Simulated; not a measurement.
Cell and atoms of amorphous silicon nitride (Si36N48):

```xyz
84
Lattice="9.8930 0.0000 0.0000 0.0000 9.8930 0.0000 0.0000 0.0000 9.8930" Properties=species:S:1:pos:R:3 pbc="T T T"
Si     4.7391     9.4793     3.1479
Si     1.1244     0.7448     0.7146
Si     9.1500     8.4926     8.7824
Si     8.8131     7.7558     1.7448
Si     8.7749     2.6917     0.4053
Si     8.4485     7.5420     6.1594
Si     6.4924     2.9804     6.3846
Si     6.9315     0.2380     5.1888
Si     1.3621     9.0749     3.2165
Si     4.5316     0.1465     0.4007
Si     2.1201     9.1414     8.9451
Si     9.3968     5.4567     9.4368
Si     1.3369     1.4521     5.0564
Si     5.8629     8.6409     8.6987
Si     6.8009     3.4946     9.1961
Si     6.9826     0.8287     8.2749
Si     4.3896     1.9315     4.6717
Si     1.5700     3.7539     4.1723
Si     1.3163     8.6762     6.2751
Si     8.6693     5.1294     6.5009
Si     3.8860     6.9127     0.1387
Si     2.9572     5.7535     5.6435
Si     4.5444     4.1485     1.0966
Si     8.6883     0.6773     2.6638
Si     6.8606     7.2263     3.8331
Si     3.4340     7.8941     7.2818
Si     5.8517     6.4006     6.5227
Si     5.2149     4.6985     4.1386
Si     9.0237     2.3793     5.2735
Si     1.9432     5.2881     1.7344
Si     6.1777     2.3028     1.8554
Si     3.8018     7.1596     3.1044
Si     1.8037     3.5800     0.0058
Si     4.2149     4.4681     8.1364
Si     1.2075     3.6854     7.1513
Si     9.6861     6.2774     3.6138
N      8.0085     9.1853     2.0186
N      2.7735     2.2079     4.3861
N      0.5035     9.4960     9.4314
N      1.1021     9.6518     4.8694
N      4.2489     5.5537     6.8069
N      8.1594     4.3332     0.0706
N      6.2203     5.9275     4.8459
N      0.6179     0.4878     2.3250
N      5.2380     0.4613     4.5789
N      7.5428     9.0809     8.4953
N      3.1065     8.7971     3.1564
N      0.4585     7.6668     2.7852
N      1.8569     4.4563     5.7326
N      9.2862     6.2515     5.2866
N      8.0093     3.6447     5.8763
N      3.7117     5.6609     4.0829
N      7.9425     2.0821     1.8430
N      2.5037     9.4453     7.2933
N      5.8487     3.7608     7.7850
N      0.9758     5.0773     0.3381
N      0.5920     2.3530     0.2716
N      0.5328     2.1432     6.5139
N      2.4273     7.3367     5.9601
N      4.9993     8.2467     0.2614
N      8.2053     1.0786     4.3825
N      5.3995     7.8667     3.1501
N      9.6938     8.2952     7.0916
N      5.2754     3.2565     5.1759
N      2.5920     3.6293     8.3107
N      3.1594     6.5239     1.6514
N      5.5693     2.9516     0.3759
N      4.5546     5.3294     9.6405
N      8.1084     6.5218     2.8128
N      9.8287     4.8075     7.7628
N      9.0210     7.1348     0.0016
N      1.0414     5.0877     3.1888
N      2.8680     3.7818     1.3783
N      0.3365     2.5987     4.0702
N      5.4431     3.8902     2.6202
N      5.1240     0.8030     1.9355
N      7.8342     2.1022     8.9576
N      6.8054     1.2619     6.5973
N      5.1993     7.8846     7.2563
N      7.3542     8.4164     5.1287
N      7.5135     6.3231     7.1338
N      2.7930     0.3113     0.2724
N      2.7686     7.5020     8.8624
N      5.3947     0.4538     8.8436
```

Method: PBE, scalar-relativistic without spin-orbit coupling (plane waves to 420 eV, PAW).

Preparation: random packing, a CHGNet melt and quench, and a DFT relaxation. N atoms were pushed apart under 1.9 Å during the dynamics, to hinder bonds among them. The hot cell started wider than the set density and was brought back towards it in steps. It is the lowest in DFT energy of 2 quenches. It is a model cell: composition and starting density were chosen by hand, and all elements were melted together. No dispersion term was used. Its density started from a set value of 2.89 and ended at 2.89 g/cm³. The simulated quench (nominally 300 K/ps over its main leg) is rapid and tends to freeze in more defects than a deposited or slowly cooled glass has. A cell of this size samples the disorder only roughly. The volume was held where the preparation left it, at a PBE pressure of -0.6 GPa (tension). Stress components on the final sampling reach 5.1 GPa.

Bonds are counted up to Si-Si 2.60 Å, Si-N 2.08 Å, N-N 1.70 Å. Two cations that share two anions don't count as bonded, nor two that share one unless they lie closer than Si-Si 2.38 Å.

Question: Give the coordination numbers, mean bond lengths and angles.

Answer: 
The mean coordination of Si by anions is 3.97 (1 with 3, 35 with 4), the mean coordination of N is 2.98 (1 with 2, 47 with 3) and the mean Si-N bond is 1.760 Å (spread 0.046 Å, 143 counted). The bond angle at Si is mean 109.3°, spread 11.4° and the bond angle at N comes out as mean 115.4°, spread 16.3°.

Question: Which atoms depart from the most common coordination of their element?

Answer: Si17 has 3 (N38 1.66 Å, N64 1.67 Å, N45 1.70 Å); N37 has 2 (Si4 1.66 Å, Si24 1.67 Å).

Question: List the pairs of like atoms that count as bonded by the rules above.

Answer: There are none by these rules.
